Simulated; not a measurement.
End structure of the (100) surface of rock-salt TiC, Mg on all Ti sites of the top plane (bottom of the slab: a bare face, its two planes held):

```xyz
12
Lattice="3.0639 0.0000 0.0000 0.0000 3.0639 0.0000 0.0000 0.0000 27.0000" Properties=species:S:1:pos:R:3 pbc="T T T"
C      0.0000     0.0000     8.1407
Ti     1.5320     1.5320     8.1407
C      1.5320     1.5320    10.3072
Ti     0.0000     0.0000    10.3072
C      0.0000     0.0000    12.4612
Ti     1.5320     1.5320    12.4697
C      1.5320     1.5320    14.6385
Ti     0.0000     0.0000    14.6335
C      0.0000     0.0000    16.7770
Ti     1.5320     1.5320    16.8340
C      1.5320     1.5320    19.0299
Mg     0.0000     0.0000    19.1725
```

Slab: 12 atoms, 10.7 Å thick at the start with caps and adatoms (thin: gaps and levels are the slab's own); k 12x12x1, smearing 0.1 eV, dipole-corrected; 4 atoms held, the rest relaxed; start symmetry kept, larger cells not searched; no spin, no spin-orbit, no U. In PBE it is, or lies within 0.01 eV a 1x1 cell of, the lowest of the 2 structures of its composition computed so far; subsurface sites and larger cells were not tried.

**Question.** What work function of the top face does PBE give?

**Answer.** 4.35 eV
